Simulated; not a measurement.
Take MgS in the rock salt structure (space group Fm-3m, No. 225) as the base.

```yaml
crystal:
  lattice:
    - [0.00000, 2.61484, 2.61484]
    - [2.61484, 0.00000, 2.61484]
    - [2.61484, 2.61484, 0.00000]
  atoms:
    - { symbol: Mg, position: [0.00000, 0.00000, 0.00000] }
    - { symbol: S, position: [0.50000, 0.50000, 0.50000] }
```

Cartesian axes are those of the cell as printed.

Level of theory: PBE/PAW, no SOC.

It is then changed as follows: tensile biaxial strain of 1.25 % in the plane normal to [111], as in epitaxy on a mismatched substrate; the out-of-plane cell vector and the atoms relax.

How does this affect the energy relative to the base?

The energy rises by 2.8 meV/atom.

What happens to the ratio −ε⊥/ε∥?

The ratio −ε⊥/ε∥ amounts to 0.52.

Predict the new hole mass.

The hole mass amounts to 0.19 mₑ out of plane, 2.1 mₑ in plane (at Γ).

The levels and masses belong to the bands next to the band gap. Masses are band curvatures over ±0.01 Å⁻¹ around the edge. No phonon test of stability was made.
